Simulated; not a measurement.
## Worked sum: energy of one form of SrNbO3 over another

This concerns the energy of one form of SrNbO3 over another. The value is E(A) − E(B), in meV per atom.

A: SrNbO3 (Pnma), 20 atoms in the cell; this is a cell whose start was taken from, or built on, an entry of a structure database, and that this text hasn't matched to a measured one; metallic (partly filled levels) with r2SCAN; spin state with r2SCAN: run without spin.
```yaml
crystal:
  lattice:
    - [0.00000, 0.00000, 5.68460]
    - [5.67842, 0.00000, 0.00000]
    - [0.00000, 8.10534, 0.00000]
  atoms:
    - { symbol: Sr, position: [0.99977, 0.98959, 0.75000] }
    - { symbol: Sr, position: [0.00023, 0.01041, 0.25000] }
    - { symbol: Sr, position: [0.49977, 0.51041, 0.25000] }
    - { symbol: Sr, position: [0.50023, 0.48959, 0.75000] }
    - { symbol: Nb, position: [0.50000, 0.00000, 0.50000] }
    - { symbol: Nb, position: [0.00000, 0.50000, 0.50000] }
    - { symbol: Nb, position: [0.00000, 0.50000, 0.00000] }
    - { symbol: Nb, position: [0.50000, 0.00000, 0.00000] }
    - { symbol: O, position: [0.72375, 0.27627, 0.48550] }
    - { symbol: O, position: [0.27625, 0.72373, 0.51450] }
    - { symbol: O, position: [0.22375, 0.22373, 0.51450] }
    - { symbol: O, position: [0.77625, 0.77627, 0.48550] }
    - { symbol: O, position: [0.77625, 0.77627, 0.01450] }
    - { symbol: O, position: [0.22375, 0.22373, 0.98550] }
    - { symbol: O, position: [0.27625, 0.72373, 0.98550] }
    - { symbol: O, position: [0.72375, 0.27627, 0.01450] }
    - { symbol: O, position: [0.02949, 0.49664, 0.25000] }
    - { symbol: O, position: [0.97051, 0.50336, 0.75000] }
    - { symbol: O, position: [0.52949, 0.00336, 0.75000] }
    - { symbol: O, position: [0.47051, 0.99664, 0.25000] }
```

B: SrNbO3 (cubic perovskite, Pm-3m), 5 atoms in the cell; this is a cell whose start was taken from, or built on, an entry of a structure database, and that this text hasn't matched to a measured one; spin state with r2SCAN: run without spin.
```xyz
5
Lattice="4.0375 0.0000 0.0000 0.0000 4.0375 0.0000 0.0000 0.0000 4.0375" Properties=species:S:1:pos:R:3 pbc="T T T"
Sr     2.0187     2.0187     2.0187
Nb     0.0000     0.0000     0.0000
O      0.0000     2.0187     0.0000
O      2.0187     0.0000     0.0000
O      0.0000     0.0000     2.0187
```

The program with PAW potentials; structures come from r2SCAN relaxations, nuclei static, no net charge. The program runs with its default PAW set. Larger cells are relaxed on a coarser mesh till forces fall under 0.03 eV/Å, which some starts already meet. A dispersion term (D3(BJ), or D4 for r2SCAN) was computed beside these levels and is taken off wherever the name lacks it. The PAW files were made for PBE and serve at the other functionals too. Space groups of crystals are read within 0.01 Å. The d electrons get no Hubbard U.

Total energies of the cells in eV, at zero smearing width. They compare only within one column; the weights balance every element.

```csv
cell,atoms,weight,r2SCAN
A: SrNbO3 (Pnma),20,+1,-39328.69157
B: SrNbO3 (cubic perovskite),5,−4,-9832.15298
```

r2SCAN: (-39328.69157) − 4 × (-9832.15298) = -0.080 eV; dividing by 20 atoms gives -4 meV/atom.
